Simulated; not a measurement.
# Be(Se,Te): Be$_{2}$SeTe

A 16-atom cell of Be(Se,Te) started in the zinc blende structure, site fractions Se 0.500, Te 0.500, short-range order 0.00 among the nearest mixed sites (0 is random, a negative value favours unlike neighbours), space group R3m at the end, an ordered arrangement that its symmetry holds.

The mixing enthalpy is taken against the end members in the zinc blende type, relaxed in the same cell and mesh.

These are PBE (plane waves to 420 eV, PAW) values and carry that method's errors. Spin–orbit coupling is left out; with elements this heavy it can move edges by tenths of an eV. Its k-point mesh 4×4×4, Fermi–Dirac width 0.01 eV.

* **volume per atom**: 20.00 Å³
* **Be–Se bonds (within 1.22 times the sum of covalent radii)**: 2.298 Å on average, from 2.231 to 2.320 (16)
* **Be–Te bonds (within 1.22 times the sum of covalent radii)**: 2.407 Å on average, from 2.391 to 2.455 (16)
* **mixing enthalpy per site of the mixed sublattice**: 88 meV
* **departure of the mean lattice parameter from Vegard's line**: +0.2 %
* **PBE gap over the mesh and listed points off it**: 1.83 eV

```
Be2SeTe
1.0
    0.00295     5.42750     5.42750
    5.43045     0.00000     5.43045
    5.43045     5.43045     0.00000
Be Se Te
8 4 4
Direct
  0.01674   0.99442   0.99442
  0.01674   0.99442   0.49442
  0.01674   0.49442   0.99442
  0.01674   0.49442   0.49442
  0.48216   0.00595   0.00595
  0.48216   0.00595   0.50595
  0.48216   0.50595   0.00595
  0.48216   0.50595   0.50595
  0.12612   0.12463   0.12463
  0.12612   0.12463   0.62463
  0.12612   0.62463   0.12463
  0.12612   0.62463   0.62463
  0.62497   0.12501   0.12501
  0.62497   0.12501   0.62501
  0.62497   0.62501   0.12501
  0.62497   0.62501   0.62501
```
